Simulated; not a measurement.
Mo on the B site in zinc-blende BN: one set of geometries, relaxed with PBE, evaluated (PAW, plane waves to 420 eV, 500 eV under r2SCAN) with PBE, r2SCAN.

Cell and caveats: 64-site cell; 2×2×2 shifted k-points; start: the B site; finite-size errors of tenths of an eV; flagged in the runs: a doubtful potential alignment.

| quantity | PBE | r2SCAN |
|---|---|---|
| host gap (eV) | 4.46 | 4.99 |
| neutral formation energy against alpha boron, bcc Mo (eV) | 11.64 | 11.46 |
| largest moment on one atom at charge 0 (μB) | 0.42 | 0.43 |

PBE narrows the gap by 0.53 eV against r2SCAN, the highest level run.

The program is a first-principles code.
